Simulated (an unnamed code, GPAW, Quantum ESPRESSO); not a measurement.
# One structure in several programs: LuB₂Ru₃ (P6/mmm, 6 atoms in the cell)

Self-consistent single point, at a second geometry (lattice scaled by 0.98). First geometry:

```
CELL_PARAMETERS angstrom
      5.43879     0.00000     0.00000
     -2.71940     4.71013     0.00000
      0.00000     0.00000     3.01059
ATOMIC_POSITIONS crystal
  Lu 0.00000 0.00000 0.00000
  B  0.66667 0.33333 0.00000
  B  0.33333 0.66667 0.00000
  Ru 0.50000 0.00000 0.50000
  Ru 0.50000 0.50000 0.50000
  Ru 0.00000 0.50000 0.50000
```

Shared settings, as the unnamed code writes them: kpoints.mp_grid.grid = 6 6 9; scf.occupations.method = gaussian; scf.occupations.width = 0.272 eV. Potentials and cutoffs stand in the table.

```tsv
code	model	ΔF from the first geometry (meV/atom)	pressure (GPa)	cutoff
Quantum ESPRESSO	LDA (PZ), PSlibrary PAW (LDA) pseudopotentials	-8.4	5.35	60 Ry
GPAW	LDA (Perdew-Wang 92), GPAW PAW datasets LDA (gpaw-data 1.0.1)	-7.0	–	950 eV
unnamed code	LDA (PW92), default PAW files made with PBE	-6.1	6.74	default
```

For Quantum ESPRESSO (by 0.8 GPa) the energy change implies a higher mean pressure, against the two pressures, than for the other programs: a sign of finite-basis (Pulay) stress.

A dash marks a value that a program does not give, or that is left out as unsure.

On the unnamed code's run: spin-orbit coupling is off. Spin polarisation is off.

The spread over the programs that give each value: ΔF from the first geometry within 2.3 meV/atom; pressure within 1.39 GPa.

The unnamed code's pressure is given at a fixed set of plane waves, as the other plane-wave codes print theirs; with its correction for the finite basis it is 6.85 GPa. The pressure of GPAW is left out: its cutoff lies under the one at which its stress was checked. The same LDA comes in different parametrisations, which differ slightly.

The starting cell comes from a database of computed structures (which also holds hypothetical and non-ambient phases and stackings), without a prior relaxation at this level. For this run, on top of that: lattice scaled by 0.98.

Left out of this page: Elk and FLEUR (not drawn, or without a comparable value).

Keys are those of the unnamed code.
